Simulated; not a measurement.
**NaNbO3: element substitutions**

Consider NaNbO3 in the cubic perovskite structure (space group Pm-3m, No. 221; a = 3.944 Å; a model cell).

Each row replaces one element on all its sites; cell and atoms are relaxed.

All numbers come from plane-wave PAW DFT at the PBEsol level (unnamed code 420 eV), without spin-orbit coupling.

```csv
variant,band gap,shortest interatomic distance
base,1.64 eV,1.972 Å
Na → Mg,zero,1.980 Å
Na → K,1.53 eV,1.993 Å
Na → H,zero,1.961 Å
```

Other magnetic orders, which the real material may have, were not ruled out. Whether these cells are dynamically stable was not tested. As relaxed here, MgNbO3 is a hypothetical phase, not in the database extracts checked. Starting moments died away, wholly or in part, for Na → H; another magnetic solution may exist. No Hubbard U is applied, and correlation can decide whether such a compound is a metal. Spin-polarised in the final run: NbHO3; the other runs are not. An odd electron count without spin: MgNbO3. Many cubic perovskites are stable only at high temperature; tilts and polar distortions were not tested. This is not the structure that KNbO3 has at room temperature and ambient pressure.
